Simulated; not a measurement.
Here is the system:

```
CELL_PARAMETERS angstrom
      3.81739     0.00000     0.00000
     -1.90869     3.30595     0.00000
      0.00000     0.00000     6.26050
ATOMIC_POSITIONS crystal
  Zn 0.66667 0.33333 0.99982
  Zn 0.33333 0.66667 0.49982
  S  0.66667 0.33333 0.62538
  S  0.33333 0.66667 0.12538
```

No spin polarisation.

Method: PBEsol, PAW, cutoff 420 eV, spin-orbit coupling left out, earlier PAW set. Settings: 10×10×6 k-points, 0.05 eV Fermi–Dirac smearing.

Task: Predict the electron mass and valence-band top at Γ.

Result: 
* **Electron mass (principal values)**: 0.15, 0.17, 0.17 mₑ (at Γ)
* **Valence-band top at Γ (three highest levels, from the VBM)**: 0.00, 0.00, -0.08 eV

The levels and masses belong to the bands next to the band gap. Load acts through the strain it causes; cell and atoms are relaxed under it. Effective masses come from finite differences of ±0.01 Å⁻¹. No phonon test of stability was made. The cell was made from ZnS in the wurtzite structure (space group P6_3mc, No. 186) by this change: pressure −2 GPa.
